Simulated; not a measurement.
A relaxation of the atoms of Hf2Ga (I4/mcm, lowered to Fmm2 at the start by moving one atom; 6 atoms in the cell) with the program.

Method of the run: LDA (PW92), default PAW files made with PBE (plane waves).

The change in words: one atom moved by 0.15 angstrom; relax: default → atoms; relax.f_tol: default → 0.001 eV/Å. Reference geometry:
```xyz
6
Lattice="-3.3492 3.3492 2.6283 3.3492 -3.3492 2.6283 3.3492 3.3492 -2.6283" Properties=species:S:1:pos:R:3 pbc="T T T"
Hf     1.0285     4.3776     0.0000
Hf     2.3207    -1.0285     2.6283
Hf     2.3207     1.0285     0.0000
Hf     1.0285     2.3207     2.6283
Ga     0.0000     0.0000     1.3141
Ga     0.0000     0.0000     3.9424
```

Reference input (self-consistent single point, DFT, LDA (PW92), plane waves, default PAW files made with PBE): basis.ecutwfc = 420 eV; kpoints.mp_grid.grid = 7 7 7; hamiltonian.xc = lda; hamiltonian.pseudopotentials = {kind: paw} (the program's default PAW files); scf.occupations.method = fermi_dirac; scf.occupations.width = 0.1 eV. This run's input differs from it in these lines:

```diff
@@ -6,3 +6,3 @@
   atoms:
-    - { symbol: Hf, position: [0.65354000, 0.15354000, 0.80708000] }
+    - { symbol: Hf, position: [0.66937500, 0.16937500, 0.83874900] }
     - { symbol: Hf, position: [0.34646000, 0.84646000, 0.19292000] }
@@ -21,2 +21,4 @@
   occupations: { method: fermi_dirac, width: 0.1 }
+relax:
+  f_tol: 0.001
 output:
```

Output (repeated stretches shortened):

```
   [... SCF lines of the steps left out ...]
relax step   1: F+E_penalty+E_count = -69323.91044786 eV  Δ(F+E_penalty+E_count) = +0.000e0 eV  max|allowed force component| = 5.176e-1 eV/Å  Δτ_max = 0.0000 Å  (9 SCF iters, dr2 threshold 1.00e-7 eV, accepted)
relax step   2: F+E_penalty+E_count = -69323.88770660 eV  Δ(F+E_penalty+E_count) = +2.274e-2 eV  max|allowed force component| = 6.986e-1 eV/Å  Δτ_max = 0.1952 Å  (7 SCF iters, dr2 threshold 1.67e-5 eV, rejected (line search))
relax step   3: F+E_penalty+E_count = -69323.96456616 eV  Δ(F+E_penalty+E_count) = -5.412e-2 eV  max|allowed force component| = 1.133e-1 eV/Å  Δτ_max = 0.0976 Å  (10 SCF iters, dr2 threshold 1.00e-7 eV, accepted)
relax step   4: F+E_penalty+E_count = -69323.96684258 eV  Δ(F+E_penalty+E_count) = -2.276e-3 eV  max|allowed force component| = 1.782e-3 eV/Å  Δτ_max = 0.0245 Å  (6 SCF iters, dr2 threshold 8.02e-7 eV, accepted)
relax step   5: F+E_penalty+E_count = -69323.96684297 eV  Δ(F+E_penalty+E_count) = -3.877e-7 eV  max|allowed force component| = 1.635e-3 eV/Å  Δτ_max = 0.0000 Å  (5 SCF iters, accepted)
relax step   6: F+E_penalty+E_count = -69323.96684364 eV  Δ(F+E_penalty+E_count) = -6.681e-7 eV  max|allowed force component| = 2.505e-4 eV/Å  Δτ_max = 0.0005 Å  (6 SCF iters, accepted)
the relaxation is at rest under the 4 symmetry operations that the run kept from its start: a minimum is not shown …
Free energy (F): -69323.966844 eV
Internal energy: -69323.773568 eV  (E = F + TS)
E sigma→0 (E₀):  -69323.870206 eV
Entropy (-TS):   -0.193276 eV (-32.213 meV/atom)
Fermi energy:    17.385102 eV
--- Forces (eV/Å), atoms counted from 1 ---
  atom   1  Hf     0.00025061     0.00025061     0.00000000
  atom   2  Hf    -0.00009945    -0.00009945     0.00000000
  atom   3  Hf    -0.00013327     0.00012744     0.00000000
  atom   4  Hf     0.00012744    -0.00013327     0.00000000
  atom   5  Ga    -0.00007226    -0.00007226     0.00000000
   [... lines left out ...]
    - { symbol: Hf, position: [0.156432255286088, 0.3488492689499716, 0.5052815242360595] }
    - { symbol: Hf, position: [0.8488492689499715, 0.656432255286088, 0.5052815242360595] }
    - { symbol: Ga, position: [0.2526413676780189, 0.2526413676780189, 0.005282735356037865] }
    - { symbol: Ga, position: [0.7526413676780189, 0.7526413676780189, 0.005282735356037865] }
```

The run converged. 

Summary of the result:
Free energy E − TS (on the zero of these files): -69323.9668 eV
Fermi level (on the code's own zero): 17.39 eV
Pressure: -7.15 GPa
Relaxation steps: 6

The starting cell comes from a database of computed structures (which also holds hypothetical and non-ambient phases and stackings), without a prior relaxation at this level. Its lattice was rescaled by up to half a per cent. For this run, on top of that: one atom moved by 0.15 angstrom. The relaxation keeps the symmetry of its start, so its end need not be a minimum. The program's pressure includes its estimate of the finite-basis (Pulay) stress.

Cost on one core of a shared machine: roughly 8 min.

Keys are those of the program.
